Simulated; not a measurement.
Defect migration in theta Al2O3: interstitial H, charge state +1. Computed with PBE, PAW (plane waves to 420 eV).

Cell of 120 host sites held at the relaxed PBE lattice; the Γ point alone; Fermi-Dirac width 0.01 eV, spin-restricted; finite-size errors left in. Energies are static. The host's phase is taken as given; its stability against other phases was not computed. The charge state is imposed; whether it is stable for some Fermi level was not computed. Sites that were not tried may lie lower.

Barriers: single points on a 2×2×2 k-point mesh shifted by half a step at the bands' geometries.

Relaxed starting cell (atoms counted from 1):

```
CELL_PARAMETERS angstrom
     11.93380     0.00000     0.00000
      0.00000     8.82269     0.00000
     -2.74920     0.00000    11.00407
ATOMIC_POSITIONS crystal
  Al 0.09700 0.99299 0.40139
  Al 0.08900 0.99960 0.89759
  Al 0.09699 0.33979 0.40139
  Al 0.08900 0.33318 0.89759
  Al 0.09000 0.66639 0.39864
  Al 0.08910 0.66639 0.89776
  Al 0.41151 0.16639 0.10191
  Al 0.40943 0.16639 0.60259
  Al 0.40972 0.50029 0.10256
  Al 0.40927 0.49986 0.60256
  Al 0.40972 0.83249 0.10256
  Al 0.40927 0.83293 0.60256
  Al 0.16364 0.16639 0.15747
  Al 0.15873 0.16639 0.66219
  Al 0.15710 0.50031 0.15806
  Al 0.15797 0.50046 0.66053
  Al 0.15710 0.83248 0.15806
  Al 0.15797 0.83232 0.66053
  Al 0.34285 0.99894 0.34199
  Al 0.34264 0.99953 0.84253
  Al 0.34284 0.33384 0.34199
  Al 0.34264 0.33326 0.84253
  Al 0.34122 0.66639 0.34186
  Al 0.34236 0.66639 0.84255
  O  0.15711 0.00082 0.05486
  O  0.16004 0.00115 0.55656
  O  0.15711 0.33197 0.05486
  O  0.16004 0.33164 0.55656
  O  0.15834 0.66640 0.05455
  O  0.15960 0.66639 0.55515
  O  0.33931 0.16639 0.44527
  O  0.33996 0.16639 0.94618
  O  0.33767 0.49946 0.44572
  O  0.33949 0.49975 0.94617
  O  0.33767 0.83332 0.44571
  O  0.33949 0.83303 0.94618
  O  0.17394 0.00073 0.28340
  O  0.17342 0.99998 0.78477
  O  0.17393 0.33205 0.28340
  O  0.17342 0.33280 0.78477
  O  0.17257 0.66639 0.28368
  O  0.17332 0.66639 0.78445
  O  0.32743 0.16639 0.21577
  O  0.32636 0.16639 0.71719
  O  0.32527 0.49962 0.21600
  O  0.32584 0.49964 0.71683
  O  0.32527 0.83317 0.21599
  O  0.32584 0.83315 0.71683
  O  0.49493 0.99889 0.12921
  O  0.49419 0.99957 0.62849
  O  0.49493 0.33389 0.12922
  O  0.49419 0.33321 0.62849
  O  0.49537 0.66639 0.12936
  O  0.49432 0.66639 0.62843
  O  0.00908 0.16639 0.35910
  O  0.00420 0.16639 0.87240
  O  0.00603 0.49891 0.37176
  O  0.00436 0.49967 0.87135
  O  0.00603 0.83387 0.37176
  O  0.00436 0.83312 0.87135
  Al 0.58711 0.16639 0.39892
  Al 0.59002 0.16639 0.89804
  Al 0.58965 0.50028 0.39807
  Al 0.59023 0.49988 0.89803
  Al 0.58965 0.83251 0.39807
  Al 0.59023 0.83291 0.89803
  Al 0.90508 0.99575 0.10017
  Al 0.91044 0.99968 0.60318
  Al 0.90507 0.33704 0.10017
  Al 0.91044 0.33311 0.60318
  Al 0.90944 0.66639 0.10197
  Al 0.91027 0.66639 0.60291
  Al 0.65635 0.99876 0.15805
  Al 0.65699 0.99954 0.65828
  Al 0.65635 0.33403 0.15805
  Al 0.65699 0.33324 0.65828
  Al 0.65811 0.66640 0.15875
  Al 0.65731 0.66639 0.65812
  Al 0.83273 0.16639 0.34235
  Al 0.84094 0.16639 0.83931
  Al 0.84235 0.50012 0.34225
  Al 0.84153 0.50026 0.84064
  Al 0.84236 0.83266 0.34225
  Al 0.84153 0.83253 0.84064
  O  0.65979 0.16640 0.05537
  O  0.65946 0.16639 0.55437
  O  0.66132 0.49964 0.05494
  O  0.66009 0.49964 0.55440
  O  0.66132 0.83315 0.05494
  O  0.66010 0.83315 0.55440
  O  0.84282 0.00142 0.44561
  O  0.83971 0.00094 0.94468
  O  0.84281 0.33136 0.44561
  O  0.83971 0.33185 0.94468
  O  0.84139 0.66639 0.44594
  O  0.83977 0.66639 0.94551
  O  0.67086 0.16639 0.28474
  O  0.67318 0.16639 0.78356
  O  0.67422 0.49938 0.28471
  O  0.67364 0.49956 0.78379
  O  0.67422 0.83341 0.28471
  O  0.67363 0.83322 0.78379
  O  0.82577 0.00147 0.21742
  O  0.82607 0.00008 0.71596
  O  0.82578 0.33132 0.21742
  O  0.82608 0.33270 0.71596
  O  0.82689 0.66639 0.21705
  O  0.82612 0.66639 0.71621
  O  0.99233 0.16640 0.14063
  O  0.99545 0.16639 0.62762
  O  0.99368 0.49907 0.12915
  O  0.99509 0.49960 0.62916
  O  0.99368 0.83372 0.12915
  O  0.99509 0.83318 0.62916
  O  0.50417 0.99872 0.37146
  O  0.50531 0.99954 0.87210
  O  0.50417 0.33407 0.37147
  O  0.50531 0.33324 0.87210
  O  0.50400 0.66639 0.37149
  O  0.50519 0.66639 0.87203
  H  0.00124 0.16639 0.25917
```
Cell charge +1.

End state 1 differs by these moves (Å; atoms that move under 0.08 Å are left out):

```csv
atom,element,Δx,Δy,Δz
55,O,-0.07,0.00,0.36
110,O,0.01,0.00,-0.14
121,H,-0.59,0.00,2.45
```

**Question.** Estimate the forward and backward barriers to end state 1 that PBE, PAW returns for this input.

**Answer.** forward 1.62 eV, backward 1.43 eV; at the saddle point atom 121 has neighbours Al at 1.93, Al at 2.04; O at 0.98, O at 1.99, O at 2.10 Å. The check of the saddle point's order was inconclusive.
